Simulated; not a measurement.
Step 2 of the relaxation of Nb on the Mo site in monolayer 1H MoS2, charge 0: positions (Å) and forces (eV/Å). Computed with PBE, PAW (plane waves to 420 eV). 3×3×1 Γ-centred k-points, spin-polarised from a moment of 1 μB. The relaxation began from host sites, with small random moves.

```
48
Lattice="12.7386 0.0000 0.0000 -6.3693 11.0320 0.0000 0.0000 0.0000 20.0000" Properties=species:S:1:pos:R:3:forces:R:3 pbc="T T T"
Nb     0.0087     1.8030    10.0094   -0.0930    0.2367    0.0090
S      1.6813     0.8692    11.5872   -0.2811    0.0414   -0.1467
S      1.6533     0.8452     8.4172   -0.1093    0.2659    0.1468
Mo    -1.6255     4.7166    10.0149    0.2377   -1.1214   -0.0575
S     -0.0224     3.7418    11.5467    0.1158   -0.1254    0.0902
S     -0.0576     3.7338     8.4707    0.4134   -0.0837   -0.1187
Mo    -3.1901     7.3896     9.9939    0.2191   -0.0227    0.0599
S     -1.6138     6.5144    11.5903   -0.0020   -0.0850   -0.0820
S     -1.6047     6.4983     8.4159   -0.0385   -0.0167    0.1140
Mo    -4.7108    10.0828    10.0123   -0.5272    0.2237   -0.0600
S     -3.1443     9.1878    11.5946   -0.1283   -0.0023   -0.1652
S     -3.1532     9.2058     8.4138   -0.0803   -0.1217    0.1312
Mo     3.2412     1.7588     9.9846   -0.1603    0.8617    0.1427
S      4.8210     0.9009    11.5899   -0.0723    0.0531   -0.2232
S      4.8299     0.8970     8.4109   -0.0495    0.0390    0.1287
Mo     1.6238     4.5918     9.9958   -0.7096   -0.0305   -0.0102
S      3.1955     3.6062    11.5408   -0.0170    0.2343    0.1112
S      3.2239     3.6337     8.4532   -0.2717    0.0417   -0.1327
Mo    -0.0208     7.3828    10.0036    0.0513   -0.1921   -0.0074
S      1.5586     6.4247    11.5561    0.2281   -0.0415    0.0702
S      1.5590     6.4321     8.4468    0.2082   -0.0696   -0.0725
Mo    -1.5900    10.1191    10.0016    0.3481   -0.1764    0.0355
S     -0.0161     9.2039    11.5809    0.0708   -0.0102   -0.0888
S     -0.0151     9.2019     8.4258    0.0681    0.0027    0.0994
Mo     6.3728     1.8440    10.0057    0.0689   -0.1854   -0.0182
S      7.9554     0.9034    11.5611   -0.0392    0.1175    0.0625
S      7.9501     0.9074     8.4469    0.0168    0.0547   -0.0585
Mo     4.7657     4.6002    10.0124    0.3002   -0.2903   -0.0355
S      6.3708     3.6892    11.5630   -0.0714    0.0500    0.0483
S      6.3530     3.6827     8.4435    0.0339    0.0949   -0.0183
Mo     3.1633     7.3200    10.0055   -0.0216    0.4697   -0.0255
S      4.7898     6.4494    11.5602   -0.1458   -0.0753    0.0539
S      4.7733     6.4308     8.4453   -0.0774    0.0411   -0.0824
Mo     1.5668    10.1018    10.0056    0.0625   -0.0970   -0.0641
S      3.1397     9.1561    11.5698   -0.0026   -0.0769    0.0083
S      3.1302     9.1491     8.4362    0.1035    0.0109    0.0562
Mo     9.5437     1.8074    10.0006   -0.2134    0.2944   -0.0408
S     11.0843     0.8716    11.5871    0.2063    0.0132   -0.1591
S     11.1071     0.8672     8.4157   -0.0259    0.0677    0.2498
Mo     7.9349     4.6313     9.9933    0.1966   -0.3183    0.0229
S      9.5287     3.6905    11.5119    0.0867    0.0782    0.4581
S      9.5505     3.6886     8.4908   -0.0353    0.1092   -0.4176
Mo     6.3652     7.3828     9.9862    0.0009   -0.1678    0.0504
S      7.9552     6.4693    11.5523   -0.0871   -0.0296    0.0267
S      7.9605     6.4677     8.4341   -0.0980   -0.0273   -0.1263
Mo     4.7058    10.0755    10.0040    0.5667    0.2934   -0.0805
S      6.3729     9.2078    11.5303   -0.1108   -0.0187    0.2573
S      6.3776     9.2448     8.4629   -0.1351   -0.3090   -0.1415
```

The cell's energy here lies 0.30 eV above the relaxed end, reached after 5 steps.
